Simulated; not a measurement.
Structures of equal composition on the (110) surface of bcc Mo: a layer of Ag in place of the second plane; a layer of Ag in place of the third plane. The slabs share one bottom face, and each structure is named by its start. These are constructed structures in small cells; real faces may alloy, dewet or reconstruct in larger ones, and not all known structures of the face are among them. Slabs of about 11 Å, Fermi-Dirac smearing of 0.1 eV. Bottom of the slabs: a bare face, its two planes held. Relaxed from the named starts with such symmetry as they have, on meshes of like density; energies extrapolated to zero smearing; spin only where a row says so; no spin-orbit coupling, no U. Brackets mark spin-polarised runs, whose order is one that fits the cell.

Calculation: PBE (plane waves to 420 eV, PAW).

Task: Order them by energy per 1x1 cell (lowest first) at the level PBE.

Result: a layer of Ag in place of the third plane (0.000 eV), a layer of Ag in place of the second plane (0.242 eV)
